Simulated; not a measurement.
Start of a relaxation of (GaAs)10/(ZnSe)6 zinc blende (110) superlattice on InP:

```xyz
32
Lattice="4.2148 0.0000 0.0000 0.0000 5.9557 0.0000 0.0000 0.0000 31.6622" Properties=species:S:1:pos:R:3 pbc="T T T"
Ga     0.0000     0.0000     0.0000
As     2.1074     1.4889     0.0000
Ga     2.1074     2.9779     1.9811
As     0.0000     4.4668     1.9811
Ga     0.0000     0.0000     3.9623
As     2.1074     1.4889     3.9623
Ga     2.1074     2.9779     5.9434
As     0.0000     4.4668     5.9434
Ga     0.0000     0.0000     7.9246
As     2.1074     1.4889     7.9246
Ga     2.1074     2.9779     9.9057
As     0.0000     4.4668     9.9057
Ga     0.0000     0.0000    11.8869
As     2.1074     1.4889    11.8869
Ga     2.1074     2.9779    13.8680
As     0.0000     4.4668    13.8680
Ga     0.0000     0.0000    15.8492
As     2.1074     1.4889    15.8492
Ga     2.1074     2.9779    17.8303
As     0.0000     4.4668    17.8303
Zn     0.0000     0.0000    19.8084
Se     2.1074     1.4889    19.8084
Zn     2.1074     2.9779    21.7836
Se     0.0000     4.4668    21.7836
Zn     0.0000     0.0000    23.7587
Se     2.1074     1.4889    23.7587
Zn     2.1074     2.9779    25.7338
Se     0.0000     4.4668    25.7338
Zn     0.0000     0.0000    27.7090
Se     2.1074     1.4889    27.7090
Zn     2.1074     2.9779    29.6841
Se     0.0000     4.4668    29.6841
```

The numbers are results of PBE (plane waves to 420 eV, PAW), not measurements. Scalar-relativistic, without spin–orbit coupling. Its k-point mesh 7×5×1, Fermi–Dirac width 0.01 eV.

Held fixed: cell quantities a, b, angles; free forces relaxed under 0.02 eV/Å.

What does it relax into, and how much energy is released?

The energy falls by 0.173 eV, and the end has space group Pmn2_1, which the start had and the run cannot lower.

```xyz
32
Lattice="4.2148 0.0000 0.0000 0.0000 5.9557 0.0000 0.0000 0.0000 31.9017" Properties=species:S:1:pos:R:3 pbc="T T T"
Ga     0.0000     0.0421     0.0485
As     2.1074     1.4606    -0.0353
Ga     2.1074     2.9390     1.9792
As     0.0000     4.3969     1.9792
Ga     0.0000    -0.0269     3.9779
As     2.1074     1.4295     3.9880
Ga     2.1074     2.9511     5.9860
As     0.0000     4.4060     5.9799
Ga     0.0000    -0.0260     7.9794
As     2.1074     1.4283     7.9856
Ga     2.1074     2.9518     9.9857
As     0.0000     4.4062     9.9796
Ga     0.0000    -0.0268    11.9791
As     2.1074     1.4281    11.9853
Ga     2.1074     2.9510    13.9873
As     0.0000     4.4074    13.9771
Ga     0.0000    -0.0389    15.9860
As     2.1074     1.4190    15.9860
Ga     2.1074     3.0200    17.9166
As     0.0000     4.4385    18.0004
Zn     0.0000     0.0258    19.9327
Se     2.1074     1.5266    19.9773
Zn     2.1074     3.0799    21.9620
Se     0.0000     4.5174    21.9743
Zn     0.0000     0.0920    23.9525
Se     2.1074     1.5364    23.9342
Zn     2.1074     3.0699    25.9144
Se     0.0000     4.5142    25.9327
Zn     0.0000     0.1020    27.9049
Se     2.1074     1.5396    27.8926
Zn     2.1074     3.0037    29.9342
Se     0.0000     4.5045    29.8896
```
